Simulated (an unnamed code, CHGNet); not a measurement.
For LiNbO₃ (R-3c, No. 167; start COD 2101178; high-temperature phase), the machine-learned potential CHGNet 0.3.0 (trained on PBE and PBE+U data) gives:

```
Quantity                          Result
------------------------------  --------
equilibrium lattice constant a   5.260 Å
c axis length                   13.981 Å
```

**Question.** What does r²SCAN+rVV10 (PAW; the unnamed code) give for the same quantities?

**Answer.** 
- lattice constant a: 5.171 Å (drops by 1.7 %)
- lattice parameter c: 13.652 Å (drops by 2.4 %)

Changes are worked out from the printed values.

Unless a cell is named, each level is at its own relaxed cell (CHGNet 0.3.0 11.16, r²SCAN+rVV10 10.54 Å³/atom).

Caveats: the relaxation could not lower the start's symmetry, so the cell can be a saddle point above a distorted one (CHGNet 0.3.0, r²SCAN+rVV10). The unnamed code's density-functional and Hartree–Fock values are scalar-relativistic unless marked +SOC, with PAW data made under PBE.
